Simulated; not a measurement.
Surface energy of the (21-30) surface of hcp Y in its 1x1 cell, outermost plane spacing 0.40 Å in the ideal cut, worked from total energies, which count from the potentials' own zero.

Calculation: PBE (plane waves to 420 eV, PAW).

Model: 18-atom slab, 10.0 Å thick at the start (thin: gaps and levels are the slab's own), 7x4x1 mesh, Fermi-Dirac 0.1 eV, dipole correction, all atoms relaxed; start symmetry kept, larger cells not searched; no spin, no spin-orbit, no U.

```csv
quantity,value
"slab, Y18",-69268.9902 eV
"bulk cell, Y2, on the slab's in-plane mesh",-7697.3384 eV
area of one face,54.927 Å²
```

**Question.** What surface energy follows, as the mean over the slab's two faces?

**Answer.** the slab holds N = 9 bulk cells, so E(slab) − N·E(bulk) = 7.055 eV. Divided by 2A = 109.85 Å² this is 64.2 meV/Å², and with 1 eV/Å² = 16.02 J/m², γ = 1.03 J/m².
